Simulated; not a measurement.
Al on a cation site across 5 hosts. Level of theory: PBE, PAW (plane waves to 420 eV). Charged cells are image-corrected; levels hold to tenths of an eV, spin–orbit coupling is left out, only levels at least 0.1 eV inside the gap count, hosts with a level within 0.25 eV of an edge are left out, and each defect is the lowest state found from one start.

| host | site at the start | sites, k-points | gap (eV) | localised charge states | levels above the VBM (eV) |
|---|---|---|---|---|---|
| metastable zinc-blende GaN | the Ga site | 64, 2×2×2 shifted | 1.54 | 0 | none; 0 throughout |
| 6H silicon carbide | the Si(h) site | 144, 2×2×1 shifted | 2.01 | −1 | none; −1 throughout |
| wurtzite ZnO | the Zn site | 96, 2×2×2 shifted | 0.74 | +1 | none; +1 throughout |
| 4H silicon carbide | the Si(h) site | 96, 2×2×2 shifted | 2.23 | −1 | none; −1 throughout |
| rock-salt CaO | the Ca site | 64, 2×2×2 shifted | 3.66 | +1 | none; +1 throughout |

No host shows a deep level in the gap. Shallow levels aren't resolved here: Al is a shallow acceptor in silicon carbide and a shallow donor in ZnO, so "throughout" leaves out the range close to the band edges.
